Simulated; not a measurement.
Step 1 of the relaxation of Fe on the Ga site in alpha Ga2O3, charge +1: positions (Å) and forces (eV/Å). Level of theory: PBE, PAW (plane waves to 420 eV). 2×2×2 Γ-centred k-points, spin-polarised from a moment of 4 μB. The relaxation began from the geometry relaxed at the charge before, with small random moves. Other starts of this defect can end lower.

```
120
Lattice="10.1157 0.0000 0.0000 -5.0578 8.7604 0.0000 0.0000 0.0000 13.6234" Properties=species:S:1:pos:R:3:forces:R:3 pbc="T T T"
Fe     0.0005    -0.0250     1.8981   -0.2951    0.2877    0.6172
Ga    -0.0157     0.0274     4.8295   -0.0528   -0.4480    0.8633
Ga     0.0001     0.0045     8.7837    0.0833   -0.0402   -0.0135
Ga    -0.0273    -0.0089    11.6854    0.4223    0.0026   -0.7314
Ga     0.0233     2.9211     0.3463   -0.5583    0.7135   -0.7841
Ga    -0.0039     2.8950     4.2495    0.4438    0.9994    0.3294
Ga     0.0042     2.9225     7.1170    0.0375    0.1093    0.3570
Ga     0.0169     2.9262    11.0474   -0.1107   -0.0100   -0.3473
Ga     2.5367     1.4466     2.5462    0.6269    0.4999    0.6399
Ga     2.5273     1.4564     6.4969    0.1951    0.2193    0.3715
Ga     2.5345     1.4572     9.3898   -0.0178    0.0024   -0.0154
Ga     2.4934     1.4925    13.3028    1.0847   -0.4206   -0.7926
O     -0.8153     1.3461     3.4681    0.6964   -0.5693   -0.7688
O     -1.7560     3.0522    10.2139    0.0501    0.0456    0.1812
O     -0.7833     1.5785    12.4641    0.2238    0.1909    0.6235
O     -1.5385     2.9325     5.7018    0.1089   -0.0189   -0.3144
O      1.5628    -0.0069     3.4689   -1.0280    0.7039   -1.1975
O      0.7702     1.3235    10.2172   -0.0482    0.1188    0.1369
O      0.7667     1.5947     5.6933   -0.1533   -0.1090   -0.3916
O     -0.7578     4.2456    12.4920    0.0067   -0.1619    0.1492
O      1.7709     0.1334     7.9559   -0.0450    0.0265   -0.1654
O      1.0788     1.4881     1.0959   -1.3660   -0.8647    0.7425
O      1.5442     2.9342    12.4623   -0.3169   -0.1668    0.3602
O      0.7744     4.2488     5.6799   -0.0825   -0.1003   -0.1368
O      3.2876     0.1562     1.1551   -0.1458   -0.3827   -0.1148
O      1.7638     2.7963     7.9478   -0.0121   -0.1367   -0.0983
O      3.5216    -0.0050    10.2171    0.1017   -0.0196    0.0565
O      1.7981     3.0599     3.4230   -0.5533   -0.5244   -0.3327
O      4.0673     1.4674     7.9488   -0.0280   -0.0722   -0.0701
O      3.3228     2.8066     1.1384   -0.3980   -0.1733    0.0146
Ga    -2.5295     4.3778     1.9714   -0.0529    0.0625    0.1790
Ga    -2.5304     4.3861     4.8529   -0.0405    0.0490    0.1607
Ga    -2.5266     4.3826     8.7787    0.0023   -0.0144   -0.0712
Ga    -2.5212     4.3707    11.6608    0.1012   -0.1016   -0.3014
Ga    -2.5049     7.2900     0.3450    0.7962    0.3257   -0.9166
Ga    -2.5417     7.3296     4.2593    0.6353   -1.0234    0.3145
Ga    -2.5332     7.3074     7.1133    0.0808   -0.1390    0.3784
Ga    -2.5357     7.2925    11.0510    0.1511    0.1284   -0.2988
Ga     0.0037     5.8380     2.5794    0.0069    0.1445    0.2327
Ga    -0.0016     5.8392     6.5027    0.1551    0.0565    0.1546
Ga     0.0018     5.8484     9.3862    0.0416   -0.0516   -0.0606
Ga     0.0031     5.8402    13.3153    0.0820    0.0395   -0.3558
O     -3.3209     5.7190     3.3981    0.3334    0.2670   -0.0010
O     -4.2880     7.4373    10.2154   -0.1231   -0.0995    0.0939
O     -3.2840     5.9593    12.4671   -0.1444    0.1954    0.4501
O     -4.0608     7.3078     5.6811   -0.1062    0.2154   -0.2462
O     -0.9931     4.3864     3.4079   -0.0766   -0.2515   -0.0614
O     -1.7521     5.7120    10.2107   -0.1463   -0.0668    0.1609
O     -1.7550     5.9766     5.6808   -0.2336   -0.0232   -0.2194
O     -3.2835     8.6046    12.4539   -0.2401    0.3376    0.7854
O     -0.7659     4.5113     7.9501    0.0233    0.0266   -0.0926
O     -1.5226     5.8338     1.1308   -0.1652   -0.0576    0.1675
O     -0.9961     7.2964    12.4912   -0.0259    0.0082    0.2272
O     -1.7485     8.6296     5.6860   -0.1622    0.0288   -0.1165
O      0.7720     4.5239     1.1374    0.0515   -0.2279    0.0961
O     -0.7648     7.1664     7.9503   -0.0953    0.0314   -0.1447
O      0.9992     4.3864    10.2043    0.0080   -0.0714    0.1842
O     -0.7567     7.4329     3.4155   -0.1841    0.0254   -0.1258
O      1.5397     5.8469     7.9459   -0.0642   -0.0255   -0.0482
O      0.7602     7.1746     1.1343    0.0267    0.0171    0.0934
Ga     5.0612     0.0121     1.9701    0.1791   -0.0193    0.2322
Ga     5.0623    -0.0009     4.8453    0.2841    0.0379    0.1126
Ga     5.0618    -0.0018     8.7715   -0.0632    0.0376    0.0201
Ga     5.0549     0.0036    11.6610   -0.2700   -0.0247   -0.2476
Ga     5.0648     2.9163     0.3138   -0.1414    0.0837   -0.4231
Ga     5.0531     2.9234     4.2253   -0.0233   -0.0050    0.1964
Ga     5.0603     2.9284     7.1154   -0.0114   -0.0592    0.1145
Ga     5.0646     2.9202    11.0461   -0.1443    0.0804   -0.1245
Ga     7.6152     1.4894     2.5727   -1.0927    0.0202    0.3295
Ga     7.5950     1.4583     6.5044   -0.2600   -0.0104    0.2190
Ga     7.5927     1.4611     9.3920   -0.0907    0.0126   -0.0848
Ga     7.5919     1.4730    13.2961   -0.4761    0.0755   -0.4323
O      4.2850     1.3248     3.4117    0.0154   -0.0741   -0.1076
O      3.3045     3.0528    10.2077   -0.0260    0.0337    0.1285
O      4.2793     1.5956    12.4837   -0.0858    0.0166    0.2004
O      3.5287     2.9223     5.6751   -0.0212   -0.0693    0.0118
O      6.6249     0.0102     3.3923   -0.0585   -0.0761   -0.0472
O      5.8186     1.3311    10.2142    0.1240   -0.0172    0.0591
O      5.8239     1.5984     5.6749    0.0462   -0.0545   -0.0939
O      4.2985     4.2594    12.4848    0.2072    0.1042    0.1785
O      6.8211     0.1296     7.9476    0.0446    0.0985    0.0067
O      6.0446     1.4724     1.1409    0.2329   -0.1898   -0.0029
O      6.5976     2.9093    12.4879   -0.0549    0.1485   -0.0022
O      5.8236     4.2540     5.6752    0.0569    0.0107   -0.0632
O      8.2846     0.1371     1.1350    1.7488    0.0107    0.5268
O      6.8213     2.7840     7.9501    0.0093    0.0636   -0.0335
O      8.5870    -0.0002    10.2163   -0.0511   -0.0045    0.0865
O      6.8185     3.0533     3.4128    0.2217    0.0952   -0.1252
O      9.1237     1.4639     7.9506   -0.0064   -0.0243   -0.0509
O      8.3375     2.7754     1.1214    0.5001   -0.0988    0.1568
Ga     2.5396     4.3821     1.9706    0.1145   -0.1087    0.2399
Ga     2.5360     4.3784     4.8502    0.0141   -0.0607    0.1881
Ga     2.5278     4.3814     8.7785    0.0276    0.0630   -0.0709
Ga     2.5392     4.3875    11.6565    0.1949    0.2957   -0.2184
Ga     2.5181     7.3158     0.3370   -0.3719   -1.0124   -0.7729
Ga     2.5439     7.2681     4.2221   -1.1381    0.3840    0.6957
Ga     2.5366     7.3095     7.1207   -0.1412   -0.0840    0.1344
Ga     2.5332     7.3111    11.0502   -0.2646   -0.2364   -0.3013
Ga     5.0786     5.8750     2.5447   -0.5861   -1.2364    0.8059
Ga     5.0623     5.8455     6.5030   -0.0310   -0.0500    0.2128
Ga     5.0647     5.8437     9.3879   -0.1000    0.0323   -0.0222
Ga     5.1051     5.8703    13.3328   -0.8099   -0.9997   -0.9640
O      1.7593     5.7071     3.4172   -0.0252   -0.1289   -0.2487
O      0.7661     7.4319    10.2075    0.1080    0.1081    0.1827
O      1.7587     5.9774    12.4885    0.0337    0.0017    0.1512
O      0.9904     7.3040     5.6781    0.1047    0.0060   -0.1378
O      4.0711     4.3839     3.4069    0.0274    0.2759   -0.1287
O      3.2974     5.7116    10.2135   -0.0185    0.0602    0.1474
O      3.2871     5.9675     5.6990    0.0917    0.0194   -0.2401
O      1.7492     8.6317    12.4704    0.3061    0.1384    0.4009
O      4.2918     4.5190     7.9522    0.0435   -0.0614   -0.1033
O      3.5367     5.8100     1.1378    0.1243    0.8168   -0.1001
O      4.0291     7.3055    12.4867    0.4478   -0.1389    0.6108
O      3.2921     8.6255     5.6900    0.2136    0.0220   -0.2531
O      5.8313     4.4878     1.1433    0.1577    0.4273   -0.0541
O      4.2893     7.1665     7.9528    0.1008    0.0887   -0.0548
O      6.0567     4.3804    10.2064    0.0703   -0.0634    0.1708
O      4.2451     7.3971     3.4581    1.3180    0.5611   -1.0823
O      6.5899     5.8435     7.9448    0.0455    0.0139   -0.0522
O      5.8443     7.1184     1.1273   -0.3550    1.1574    0.3373
```

The cell's energy here lies 1.57 eV above the relaxed end, reached after 15 steps.
